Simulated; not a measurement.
Terminations of the (111) surface of fcc Pd, measured from the surface 'clean 1x1'. Atoms come from or go to: Ag: fcc Ag, Al: fcc Al, Co: hcp Co, ferromagnetic, Cu: fcc Cu, Mg: hcp Mg, Mn: fcc-type Mn, layered antiferromagnet, Nb: bcc Nb, Pd: fcc Pd, S: ⅛ S8(g), Sn: beta tin, Zn: hcp Zn. ΔE is the energy of forming the row's surface from that one (negative: more stable at these reservoirs); the vacuum level's shift is aligned on the shared bottom. No zero-point or thermal terms. These are constructed structures in small cells; real faces may alloy, dewet or reconstruct in larger ones, and not all known structures of the face are among them. Slabs of about 11 Å with all that they carry, Fermi-Dirac smearing of 0.1 eV. Bottom of the slabs: a bare face, its two planes held. Relaxed from the named starts with such symmetry as they have, on meshes of like density; energies extrapolated to zero smearing; no spin-orbit coupling, no U. Spin-polarised runs, if any, are marked in brackets, and their order is one that fits the cell; the others ran without spin. A dash marks a value that is undefined for that row (no clear gap, or no work function of a gapped slab) or was not read reliably on its mesh.

These are PBE (plane waves to 420 eV, PAW) values and carry that method's errors.

| surface | atoms added per 1x1 | ΔE per 1x1 (eV) | shift of the vacuum level (eV) | work function (eV) |
|---|---|---|---|---|
| a layer of Ag in place of the second plane | +1 Ag, -1 Pd | (withheld) | 0.08 | 5.31 |
| (√3x√3)R30° layer of S, one a cell, on the site that continues the host's stacking | +0.333 S | (withheld) | 0.04 | 5.25 |
| a pseudomorphic layer of Cu in the host's stacking | +1 Cu | (withheld) | -0.58 | 4.64 |
| (√3x√3)R30° layer of Sn, one a cell, on the site that continues the host's stacking | +0.333 Sn | -0.50 | -1.05 | 4.17 |
| a layer of Zn in place of the third plane | -1 Pd, +1 Zn | -1.01 | 0.06 | 5.30 |
| a layer of Nb in place of the second plane | +1 Nb, -1 Pd | -0.80 | -0.97 | 4.24 |
| a layer of Co in place of the third plane [spin, 3.1 μB a cell] | +1 Co, -1 Pd | 0.09 | 0.01 | 5.26 |
| a pseudomorphic layer of Mn in the host's stacking [spin, 4.4 μB a cell] | +1 Mn | 0.26 | -1.03 | 4.19 |
| a pseudomorphic layer of Nb in the other hollow | +1 Nb | 0.20 | -0.27 | 4.94 |
| a pseudomorphic layer of Nb in the host's stacking | +1 Nb | 0.20 | -0.28 | 4.94 |
| (√3x√3)R30° surface alloy, Al on one Pd site of the top plane | +0.333 Al, -0.333 Pd | (withheld) | -0.29 | 4.93 |
| a pseudomorphic layer of Mg in the other hollow | +1 Mg | -0.62 | -1.12 | 4.10 |

Question: What belongs in the gaps?

Answer: 
- a layer of Ag in place of the second plane, ΔE per 1x1 (eV): -0.14
- (√3x√3)R30° layer of S, one a cell, on the site that continues the host's stacking, ΔE per 1x1 (eV): -0.60
- a pseudomorphic layer of Cu in the host's stacking, ΔE per 1x1 (eV): -0.02
- (√3x√3)R30° surface alloy, Al on one Pd site of the top plane, ΔE per 1x1 (eV): -0.81
